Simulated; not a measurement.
MgSe (F-43m, No. 216, 2 atoms in the cell; start mp-13031; a measured phase of this formula has another space group) was calculated with r²SCAN (plane waves, PAW).

Run with plane-wave cutoff 560 eV, 10×10×10 k mesh, Fermi–Dirac smearing 0.01 eV, scalar-relativistic PAW data made under PBE.

Cell (relaxed at this level):

```
CELL_PARAMETERS angstrom
      0.00000     2.97326     2.97326
      2.97326     0.00000     2.97326
      2.97326     2.97326     0.00000
ATOMIC_POSITIONS crystal
  Mg 0.00000 0.00000 0.00000
  Se 0.75000 0.75000 0.75000
```

What does this level give for the band gap?


* **band gap**: 3.34 eV (direct)

Spin–orbit coupling is not included.

Static lattice: no zero-point or thermal effects.

A start named mp-… is a Materials Project structure, which need not be a measured phase.
